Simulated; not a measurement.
SiS2 (I-42d, No. 122, 6 atoms in the cell; start COD 1528804; the formula has other measured phases)

Method: r²SCAN+rVV10 (plane waves, PAW).

Numerical settings: plane-wave cutoff 560 eV, 10×10×10 k mesh, Fermi–Dirac smearing 0.01 eV, scalar-relativistic PAW data made under PBE.

Cell (relaxed at this level):

```
S2Si
1.0
   -2.73045     2.73045     4.36422
    2.73045    -2.73045     4.36422
    2.73045     2.73045    -4.36422
S Si
4 2
Cartesian
  1.22820   1.36522   1.09105
 -1.36522   1.50224   3.27316
  1.50224   1.36522   5.45527
  4.09567   1.22820  -1.09105
  0.00000   0.00000   0.00000
  0.00000   2.73045   2.18211
```

For SiS2 (I-42d, No. 122, 6 atoms in the cell; start COD 1528804; the formula has other measured phases), the band gap is 3.34 eV (on the SCF k mesh).

Note: the relaxation could not lower the start's symmetry, so the cell can be a saddle point above a distorted one.

Computed values are for the static lattice.
